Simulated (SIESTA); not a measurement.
# A short convergence ladder for MgF2 (Pnnm, 6 atoms in the cell)

```yaml
crystal:
  lattice:
    - [4.66720, 0.00000, 0.00000]
    - [0.00000, 4.75863, 0.00000]
    - [0.00000, 0.00000, 3.10779]
  atoms:
    - { symbol: Mg, position: [0.50000, 0.50000, 0.50000] }
    - { symbol: Mg, position: [0.00000, 0.00000, 0.00000] }
    - { symbol: F, position: [0.78583, 0.17982, 0.50000] }
    - { symbol: F, position: [0.21417, 0.82018, 0.50000] }
    - { symbol: F, position: [0.28583, 0.32018, 0.00000] }
    - { symbol: F, position: [0.71417, 0.67982, 0.00000] }
```

Base method: SIESTA with LDA PW92, numerical atomic orbitals DZP, PseudoDojo LDA standard norm-conserving potentials (rewritten from UPF to PSML).

Base settings: XC.functional = LDA; XC.authors = PW92; potentials = PseudoDojo LDA standard; PAO.BasisSize = DZP; PAO.EnergyShift = 0.01 Ry; MeshCutoff = 300 Ry; kgrid.MonkhorstPack = 3 3 4; OccupationFunction = FD; ElectronicTemperature = 0.05 eV; MaxSCFIterations = 150.

Core times come from one kind of shared machine, to one figure; runs under 30 s give none. Rows with the same number of relaxation steps differ widely in time (0.3 and 0.9 at 18 steps), so the times show the machine's load more than the threshold's cost; compare the step counts instead.

**The force threshold of a relaxation**

On MgF₂ (P2, 6 atoms in the cell): one atom moved by 0.15 angstrom.

In this ladder: MD.TypeOfRun = Broyden; MD.Steps = 40.

The mesh stays at the base's, so the ladder's end is converged at best in this setting alone.

Only quantities that move along the ladder and can be compared are tabulated; the gap is left out on so coarse a mesh.

| MD.MaxForceTol | free energy less the last step's (meV/atom) | largest force left (eV/Å) | relaxation steps | core time / last (rough) |
|---|---|---|---|---|
| 0.2 eV/Ang | 3.07 | 0.1291 | 4 | 0.2 |
| 0.1 eV/Ang | 0.04 | 0.0425 | 18 | 0.3 |
| 0.05 eV/Ang | 0.04 | 0.0425 | 18 | 0.9 |
| 0.03 eV/Ang | 0.00 | 0.0062 | 19 | 0.4 |
| 0.02 eV/Ang | 0.00 | 0.0062 | 19 | 0.9 |
| 0.01 eV/Ang | 0.00 | 0.0062 | 19 | 0.4 |
| 0.005 eV/Ang | 0.00 | 0.0027 | 20 | 0.8 |
| 0.002 eV/Ang | 0.00 | 0.0006 | 24 | 1 |
| 0.001 eV/Ang | 0.00 | 0.0006 | 24 | 1 |

Coarsest MD.MaxForceTol that holds the free energy within 1 meV/atom of the last step, with all finer ones: 0.1 eV/Ang, after 18 relaxation steps against the last step's 24; the step before is off by 3.1 meV/atom.

Coarsest MD.MaxForceTol that holds the largest force left within 0.005 eV/Å of the last step, with all finer ones: 0.005 eV/Ang; the step before is off by 0.0056 eV/Å.

On the base run: the starting cell comes from a database of computed structures (which also holds hypothetical and non-ambient phases and stackings), without a prior relaxation at this level. Its lattice was rescaled by up to half a per cent. Values carry the incompleteness of an atom-centred basis. In the base run, with a pressure of about -14 GPa the cell is away from its equilibrium volume at this level.
